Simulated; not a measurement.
# Al2O3, response to strain

The reference is Al2O3 in the corundum structure (space group R-3c, No. 167).

```cif
data_Al4O6
_chemical_formula_sum 'Al4 O6'
_space_group_name_H-M_alt 'P 1'
_space_group_IT_number 1
_cell_length_a 5.18127
_cell_length_b 5.18127
_cell_length_c 5.18127
_cell_angle_alpha 55.299
_cell_angle_beta 55.299
_cell_angle_gamma 55.299
loop_
_space_group_symop_operation_xyz
  'x, y, z'
loop_
_atom_site_label
_atom_site_type_symbol
_atom_site_fract_x
_atom_site_fract_y
_atom_site_fract_z
_atom_site_occupancy
Al1 Al 0.64785 0.64785 0.64785 1
Al2 Al 0.14785 0.14785 0.14785 1
Al3 Al 0.35215 0.35215 0.35215 1
Al4 Al 0.85215 0.85215 0.85215 1
O1 O 0.75000 0.44383 0.05617 1
O2 O 0.05617 0.75000 0.44383 1
O3 O 0.25000 0.55617 0.94383 1
O4 O 0.55617 0.94383 0.25000 1
O5 O 0.94383 0.25000 0.55617 1
O6 O 0.44383 0.05617 0.75000 1
```

Strains are applied to the cell and any free atomic positions relax.

The values are results of DFT with PBE, PAW potentials and a 420 eV plane-wave cutoff, no spin-orbit coupling, not measurements.

Candidates:
(a) isotropic strain −3.00 %
(b) isotropic strain −1.50 %
(c) isotropic strain −0.75 %

Notes on the quantities. energy relative to the base: free energy F.

**Question.** Order them by energy relative to the base, highest first.

**Answer.** (a) isotropic strain −3.00 % (+56 meV/atom), (b) isotropic strain −1.50 % (+13 meV/atom), (c) isotropic strain −0.75 % (+3.3 meV/atom)

Whether these cells are dynamically stable was not tested.
